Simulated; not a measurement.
ZnSe under load (space group F-43m), PBE with spin-orbit coupling, rigid bands. Condition of this run: hydrostatic pressure of -0.8 GPa (compression positive) (the target of the relaxation). Band gap 1.19 eV, N_c = 8.46e17 cm⁻³ and N_v = 2.64e19 cm⁻³ at 300 K, conductivity masses of 0.106 mₑ (electrons) and 0.680 mₑ (holes). Take k_BT = 0.02585 eV.

Problem. A film of it is 3 nm thick. Estimate the confinement energies in an infinite well.

Solution. ħ²π²/(2m t²) = 0.376 eV·nm²/(m/mₑ × t²) gives 394 meV for electrons and 61.4 meV for holes, so the gap would widen to about 1.65 eV. Finite barriers and nonparabolic bands lower this, and with several valleys or bands the heaviest mass along the normal sets the lowest level, not this average.

Problem. What thermal injection velocity √(2k_BT/πm) limits a ballistic channel?

Solution. 1.65e7 cm/s for electrons and 6.52e6 cm/s for holes, a ratio of √(m_h/m_e) = 2.53, for dilute carriers.

Problem. Find the intrinsic carrier density and the intrinsic Fermi level.

Solution. n_i = √(N_c N_v) exp(−E_g/2k_BT) = 4.73e18 × exp(−23.02) = 4.8e8 cm⁻³. The level lies (k_BT/2) ln(N_v/N_c) = 44 meV from mid-gap (positive towards the conduction band). Each 0.1 eV added to the gap lowers n_i by a factor of 6.9.

Rigid bands with the computed gap; masses take one relaxation time for all states. Geometry: cell and atoms relaxed with PBEsol.
